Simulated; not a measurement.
# Effect of tensor shear ε_xy = +1.71 % on BP

Consider BP in the zinc blende structure (space group F-43m, No. 216; a = 4.548 Å). Axes: x, y, z lie along the cube axes.

Perturbation: tensor shear ε_xy = +1.71 % (engineering shear γ = 0.0342); the atoms relax in the strained cell.

Level of theory: PBE, PAW, cutoff 420 eV, no spin-orbit coupling. Settings: 12×12×12 k-points, 0.05 eV Fermi–Dirac smearing.

The volume per atom is still 11.76 Å³ and the space group changes from F-43m (No. 216) to Imm2 (No. 44). The shortest interatomic distance falls by 1.49 pm to 195.5 pm and the energy increases by 7.9 meV/atom. The pressure (mean of the normal stresses, compression positive) grows by 0.14 GPa (0.01 GPa → 0.15 GPa) and the band gap decreases by 0.28 eV (1.25 eV → 0.97 eV) (an upper bound: an edge found on the path is not a true extremum; the changed cell). The stress (xx, yy, zz, yz, xz, xy; compression positive) amounts to (0.23, 0.23, -0.01, 0.00, 0.00, -6.32) GPa.

Gaps are Kohn–Sham eigenvalue differences; semilocal functionals usually give less than the measured gap. Stability against distortions was not tested.
